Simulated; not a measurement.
Consider AlAs in the zinc blende structure (space group F-43m, No. 216; a = 5.728 Å).

(Cell as relaxed with PBE.)

Levels (PAW, earlier PAW set): PBE (420 eV, no spin-orbit coupling); r2SCAN (500 eV, no spin-orbit coupling).

Each level relaxes its own structure.

```tsv
base	PBE	r2SCAN
volume per atom	23.49 Å³	22.86 Å³
lattice parameter a	5.728 Å	5.677 Å
band gap	1.50 eV	1.81 eV
```

One thing is altered: a hydrostatic pressure of 1.8 GPa.

```csv
quantity,PBE,r2SCAN
"hole mass (degenerate bands, along [100])","0.12, 0.48, 0.48 mₑ (at Γ)","0.15, 0.47, 0.47 mₑ (at Γ)"
electron mass,"0.83 mₑ along k, 0.24 mₑ across (at X)","0.80 mₑ along k, 0.24 mₑ across (at X)"
"valley order (the lowest conduction-band minima on the path, energy above the VBM, named in the base's zone)",X along ⟨100⟩ 1.46 eV; Γ 1.98 eV; L along ⟨111⟩ 2.11 eV,X along ⟨100⟩ 1.78 eV; L along ⟨111⟩ 2.72 eV; Γ 2.83 eV
volume per atom,22.91 Å³,22.35 Å³
```

They order the valleys differently; PBE's volume per atom lies 0.553 Å³ above r2SCAN's (2.5 %). Neither level is exact; r2SCAN is the comparison here, not a measurement.

Load acts through the strain it causes; cell and atoms are relaxed under it. Masses are band curvatures over ±0.01 Å⁻¹ around the edge. Along k means along the line from Γ to the band edge. Whether these cells are dynamically stable was not tested.
